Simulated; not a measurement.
```xyz
16
Lattice="8.4696 0.0000 0.0000 0.0000 7.2756 0.0000 0.0000 0.0000 6.8636" Properties=species:S:1:pos:R:3 pbc="T T T"
Zn    -0.0800     2.4507    -0.0048
Cd     4.3254     2.4038    -0.0015
Cd     2.0268     6.0416    -0.0015
Zn     6.4321     6.0885    -0.0048
Cd     2.0268     1.2339     3.4303
Zn     6.4321     1.1871     3.4271
Cd     4.3254     4.8717     3.4303
Zn    -0.0800     4.8249     3.4271
Se    -0.1369     2.5107     2.4975
Se     4.3543     2.3106     2.6702
Se     1.9978     5.9484     2.6702
Se     6.4891     6.1485     2.4975
Se     1.9978     1.3272     6.1020
Se     6.4891     1.1270     5.9293
Se     4.3543     4.9650     6.1020
Se    -0.1369     4.7648     5.9293
```

The mixing enthalpy is taken against the end members in the wurtzite type (which need not be the stable form of ZnSe), relaxed in the same cell and mesh.

All values below come from PBE (plane waves to 420 eV, PAW). No spin–orbit coupling; PBE gaps are too small against experiment. Its k-point mesh 3×4×4, Fermi–Dirac width 0.01 eV.

### Question
Read the composition, order, volume and bond lengths of this alloy off the relaxed cell above, and give its mixing enthalpy and gap.

### Answer
A 16-atom cell of (Zn,Cd)Se started in the wurtzite structure, site fractions Zn 0.500, Cd 0.500, short-range order 0.00 among the nearest mixed sites of the first mixed sublattice (0 is random, a negative value favours unlike neighbours), space group Pca2_1 at the end, an ordered arrangement that its symmetry holds.
- volume per atom = 26.43 Å³
- Se–Zn bonds (within 1.22 times the sum of covalent radii) = 2.494 Å on average, from 2.480 to 2.504 (16)
- Cd–Se bonds (within 1.22 times the sum of covalent radii) = 2.675 Å on average, from 2.672 to 2.680 (16)
- mixing enthalpy per site of the mixed sublattice = 13 meV
- departure of the mean lattice parameter from Vegard's line = under 0.15 %
- PBE gap over the mesh and listed points off it = 0.81 eV
